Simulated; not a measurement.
A 80-atom cell of Pb on the Br site in orthorhombic CsPbBr3, charge +2, off equilibrium (a step of a relaxation). The numbers are results of PBE, PAW (plane waves to 420 eV), not measurements. 1×2×1 shifted k-points, spin-polarised from a moment of 1 μB. The relaxation began from the geometry relaxed at the charge before, with small random moves.

```
80
Lattice="17.062 0.000 0.000 0.000 11.893 0.000 0.000 0.000 16.525" Properties=species:S:1:pos:R:3 pbc="T T T"
Cs    -0.074     2.795     8.611
Cs     4.659     8.894     4.409
Cs     5.058     2.920     4.061
Cs     8.206     8.859     0.172
Pb    -0.067     0.606     4.151
Pb    -0.061     4.985     4.296
Pb     4.341    -0.071     0.053
Pb     4.319     5.914    -0.037
Pb     0.081     8.576     2.947
Br     1.609     6.436     1.728
Br     2.011    10.900     2.458
Br     1.659     2.775     5.396
Br     1.029     7.818     5.527
Br     3.976     2.917     0.504
Br     4.471     8.907     8.082
Br     6.035     6.213     2.418
Br     6.157    11.555     2.408
Br     6.651     0.413     6.459
Br     6.555     5.498     6.436
Br     8.691     2.954     3.546
Cs     0.501     3.061    15.902
Cs     4.096     8.944    12.358
Cs     4.798     2.891    12.694
Cs     8.257     8.816     8.385
Pb     0.078    -0.019    12.296
Pb     0.110     5.915    12.232
Pb     4.450     0.033     8.493
Pb     4.376     5.882     8.509
Br     0.333     8.887    12.280
Br     1.557     6.043     9.595
Br     1.721    11.644     9.765
Br     2.499     0.142    14.152
Br     2.612     5.700    13.974
Br     4.225     2.957     8.970
Br     4.442     8.870    16.046
Br     6.074     6.199    10.786
Br     6.101    11.613    10.770
Br     6.711     0.345    14.922
Br     6.796     5.470    14.955
Br     8.602     2.926    12.128
Cs     8.850     2.944     8.312
Cs    12.194     8.923     4.232
Cs    12.441     3.143     4.047
Cs    17.010     8.984    -0.802
Pb     8.634    -0.015     4.136
Pb     8.539     5.929     4.122
Pb    12.982    -0.094     0.064
Pb    12.962     5.981     0.025
Br     8.463     8.899     4.659
Br    10.532     6.362     1.880
Br    10.489    11.398     1.799
Br    11.002     0.341     5.943
Br    10.768     5.635     6.089
Br    12.762     2.969     0.310
Br    12.880     8.836     7.893
Br    14.856     6.667     2.764
Br    14.983    10.883     2.552
Br    15.352     0.144     6.557
Br    15.005     4.843     6.355
Br    15.854     2.805     2.657
Cs     9.090     2.868    16.359
Cs    12.381     8.871    12.264
Cs    13.226     2.949    12.688
Cs    16.506     8.975     8.652
Pb     8.697    -0.052    12.526
Pb     8.639     5.899    12.547
Pb    12.785    -0.044     8.339
Pb    12.753     5.827     8.377
Br     8.569     8.879    12.958
Br    10.339     6.282    10.086
Br    10.298    11.422    10.050
Br    11.147     0.215    14.239
Br    11.119     5.667    14.252
Br    12.586     2.898     8.976
Br    13.157     8.910    15.937
Br    14.561     6.200    10.732
Br    14.558    11.579    10.775
Br    15.409     0.276    14.830
Br    15.386     5.757    14.770
Br    17.016     2.943    12.193
```

Task: Which atoms (counted from 1) feel the largest forces, and how much energy is released by the end of this relaxation?

Result: 
```tsv
atom	Fx	Fy	Fz	size (eV/Å)
Pb9	-0.08	0.18	0.27	0.33
Br10	0.20	-0.15	-0.11	0.28
Pb6	-0.04	0.20	-0.01	0.21
Br11	0.16	0.09	-0.09	0.21
Br56	-0.16	-0.11	-0.04	0.20
Pb5	-0.12	-0.14	-0.03	0.19
```
Relaxation lowers the energy by 0.40 eV.
